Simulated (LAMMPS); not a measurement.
MD of SiC (zinc blende) at zero pressure, 1000 atoms, as a crystal; each row is its own run.

Computed with classical MD, pair style tersoff, file SiCGe.tersoff (SiCGe.tersoff-Si(D)-C); code LAMMPS.

| T (K) | enthalpy (eV/atom) |
|---|---|
| 200 | -6.1145 |
| 300 | -6.0894 |
| 1300 | -5.8286 |
| 1740 | -5.7078 |
| 2610 | -5.4678 |
| 3040 | -5.3439 |
| 3480 | -5.2096 |

Task: Fit a straight line, y = a + b x, to these rows (x is the first column, y the second) and predict the run at x = 2180.

Result: Least squares gives a = -6.1766 and b = 0.0002743. At x = 2180 the fit predicts -5.5788 eV/atom. The run itself gave -5.5880 ± 0.0006 eV/atom, so the fit is 9.2 meV/atom high.

Caution (rows 200; 300): nuclei are classical, which matters for such light atoms.

Caution (rows 1300; 1740; 2180; 2610; 3040; 3480): a run this short can hold a crystal over, or a liquid under, the potential's own melting point, which these runs don't give.
